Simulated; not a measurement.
**PbO: isotropic strain +2.40 %**

Start from PbO (space group P4/nmm, No. 129; a = 3.970 Å, c = 4.705 Å).

The change: the cell is scaled by 1.0240 in all directions, atoms relaxed at fixed cell.

Method: Kohn–Sham DFT with the PBEsol-D3(BJ) functional, run with PAW and 420 eV plane waves, scalar-relativistic without spin-orbit coupling. k-mesh 8×8×7 (Γ-centred); smearing 0.05 eV (Fermi–Dirac).

The volume per atom goes up by 1.367 Å³ to 19.90 Å³ and the shortest interatomic distance goes up by 0.0265 Å, from 2.309 Å to 2.335 Å. The energy increases by 14 meV/atom and the band gap grows by 0.36 eV to 1.26 eV. The smallest direct gap grows by 0.126 eV to 2.09 eV and the largest internal atomic displacement amounts to 0.058 Å.

Spin-orbit coupling, missing from the scalar runs, can matter with Pb. Whether these cells are dynamically stable was not tested.
